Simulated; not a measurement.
Take Ga2O3 in the corundum structure (space group R-3c, No. 167; a = 5.058 Å, c = 13.624 Å (hexagonal axes)) as the base.

Method: PBE, PAW, cutoff 420 eV, no SOC, earlier PAW set.

One change was made to it. Results:

```csv
quantity,base,after
band gap,2.41 eV,2.51 eV
electron mass (principal values),0.21 mₑ (at Γ),0.21 mₑ (at Γ)
c/a ratio,2.694,2.691
smallest direct gap,2.64 eV,2.75 eV
```

Question: Which of these changes matches the shifts?
(A) pressure 0.9 GPa
(B) pressure 9 GPa
(C) pressure 2.1 GPa
(D) pressure 30 GPa

Answer: C, pressure 2.1 GPa. For comparison, the band gap in the other runs: pressure 30 GPa gives 3.64 eV; pressure 9 GPa gives 2.83 eV; pressure 0.9 GPa gives 2.45 eV.

Load acts through the strain it causes; cell and atoms are relaxed under it. Masses are band curvatures over ±0.01 Å⁻¹ around the edge. Stability against distortions was not tested. No other phases were tried under pressure.
